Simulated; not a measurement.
Reference: InP (F-43m), PBE with spin-orbit coupling, rigid bands (plane waves, PAW); axes and stresses refer to this cell.

```yaml
crystal:
  lattice:
    - [0.00000, 2.93899, 2.93899]
    - [2.93899, 0.00000, 2.93899]
    - [2.93899, 2.93899, 0.00000]
  atoms:
    - { symbol: In, position: [0.00000, 0.00000, 0.00000] }
    - { symbol: P, position: [0.25000, 0.25000, 0.25000] }
```

- Seebeck coefficient, p-type 1e19 cm⁻³: 320 μV/K
- hole conductivity mass: 0.57 mₑ
- band gap: 0.64 eV

Change: uniaxial stress along [110] of -5 GPa (compression positive). What happens to Seebeck coefficient, p-type 1e19 cm⁻³, hole conductivity mass, band gap?

Seebeck coefficient, p-type 1e19 cm⁻³ falls to 239 μV/K; hole conductivity mass shrinks to 0.39 mₑ; band gap drops to 0.33 eV.

Change: uniaxial stress along [111] of 3 GPa (compression positive). What happens to Seebeck coefficient, p-type 1e19 cm⁻³, hole conductivity mass, band gap?

Seebeck coefficient, p-type 1e19 cm⁻³ decreases to 228 μV/K; hole conductivity mass shrinks to 0.29 mₑ; band gap shrinks to 0.58 eV.

Masses are for dilute carriers at 300 K, harmonic means over directions unless an axis is named. Seebeck coefficients are for the stated density at 300 K, with one relaxation time for all states and whether or not that doping can be reached. Stresses and pressures are the targets of the relaxation.  The structure type is held under load, also where the real crystal would transform.
